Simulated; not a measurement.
A geometry from early in the relaxation of the (10-11) surface of 4H silicon carbide in its 1x1 cell (cut with top plane Si, bottom plane C), relaxed from an ideal cut (the real face may reconstruct), with unlike faces, outermost plane spacing 0.59 Å in the ideal cut, from a spin-polarised start.

Host crystal: 4H silicon carbide, with a band gap (PBE, scalar-relativistic without spin-orbit coupling).

```
CELL_PARAMETERS angstrom
      3.09409     0.00000     0.00000
     -1.54704    10.47771     0.00000
      0.00000     0.00000    28.50000
ATOMIC_POSITIONS crystal
  C  0.08752 0.17505 0.28129
  Si 0.86133 0.72266 0.30213
  Si 0.23358 0.46716 0.30970
  Si 0.60588 0.21176 0.31727
  C  0.94920 0.89840 0.31922
  C  0.32117 0.64235 0.32673
  C  0.69375 0.38750 0.33437
  Si 0.46723 0.93446 0.35514
  C  0.55482 0.10965 0.37218
  Si 0.32863 0.65726 0.39302
  Si 0.70088 0.40176 0.40059
  Si 0.07318 0.14636 0.40817
  C  0.41650 0.83300 0.41011
  C  0.78847 0.57695 0.41763
  C  0.16105 0.32210 0.42526
  Si 0.93453 0.86906 0.44603
  C  0.02212 0.04425 0.46307
  Si 0.79593 0.59186 0.48391
  Si 0.16818 0.33635 0.49148
  Si 0.54048 0.08096 0.49906
  C  0.88380 0.76759 0.50100
  C  0.25577 0.51154 0.50852
  C  0.62835 0.25669 0.51615
  Si 0.40183 0.80365 0.53693
  C  0.48942 0.97884 0.55397
  Si 0.26323 0.52645 0.57480
  Si 0.63547 0.27095 0.58237
  Si 0.00778 0.01555 0.58995
  C  0.35110 0.70219 0.59190
  C  0.72307 0.44614 0.59941
  C  0.09565 0.19129 0.60704
  Si 0.86912 0.73825 0.62782
  C  0.95672 0.91344 0.64486
  Si 0.73052 0.46105 0.66570
  Si 0.10278 0.20555 0.67327
  Si 0.47508 0.95015 0.68085
  C  0.81839 0.63679 0.68279
  C  0.19037 0.38074 0.69030
  C  0.56294 0.12589 0.69794
  Si 0.33642 0.67285 0.71871
```

Model: 40-atom slab, C20Si20, 12.5 Å thick at the start, 8x3x1 mesh, Fermi-Dirac 0.025 eV, dipole correction, one frame; held to the part of the start's symmetry that mesh and held atoms allow; spin-polarised from one start with parallel moments (other orders not tried), no spin-orbit, no U.

Which of the free atoms feel forces over three tenths of the largest in PBE, and what are they?



| atom | Fx (eV/Å) | Fy | Fz |
|---|---|---|---|
| Si2 | 0.00 | 2.37 | 1.48 |
| Si35 | 0.00 | -0.18 | 2.67 |
| Si4 | 0.00 | -1.10 | -2.20 |
| C39 | 0.00 | -1.34 | -2.01 |
| C1 | 0.00 | 1.01 | 2.11 |
| C5 | 0.00 | -1.94 | 1.12 |
| Si8 | 0.00 | 0.33 | -2.17 |
| C38 | 0.00 | 0.39 | -2.04 |
| Si34 | 0.00 | -0.47 | 1.77 |
| C6 | 0.00 | -0.39 | -1.34 |
| Si36 | 0.00 | 1.25 | 0.44 |
| Si40 | 0.00 | 1.05 | -0.43 |
